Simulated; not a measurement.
Start from TaN in the rock salt structure (space group Fm-3m, No. 225; a = 4.417 Å).

(Cell as relaxed with PBE.)

Levels (PAW): PBE (420 eV, no SOC); r2SCAN (500 eV, scalar-relativistic without spin-orbit coupling).

Each level relaxes its own structure.

```json
[
 {"base": "volume per atom", "PBE": "10.77 Å³", "r2SCAN": "10.62 Å³"},
 {"base": "lattice parameter a", "PBE": "4.417 Å", "r2SCAN": "4.396 Å"},
 {"base": "band gap", "PBE": "zero", "r2SCAN": "zero"}
]
```

Perturbation: a fraction x = 0.25 of the Ta sites is given to Nb, ordered in a cell of 8 atoms (starting symmetry R-3m) and fully relaxed.

```csv
quantity,PBE,r2SCAN
shortest interatomic distance,2.184 Å,2.171 Å
band gap,zero,zero
```

PBE's shortest interatomic distance lies 0.013 Å above r2SCAN's (0.6 %); the two agree on the band gap. Neither level is exact; r2SCAN is the comparison here, not a measurement.

Each cell is one ordered arrangement of few atoms, which overstates ordering effects compared with a random alloy. Stability against distortions was not tested. The final runs are not spin-polarised. This is not the structure that TaN has at room temperature and ambient pressure.
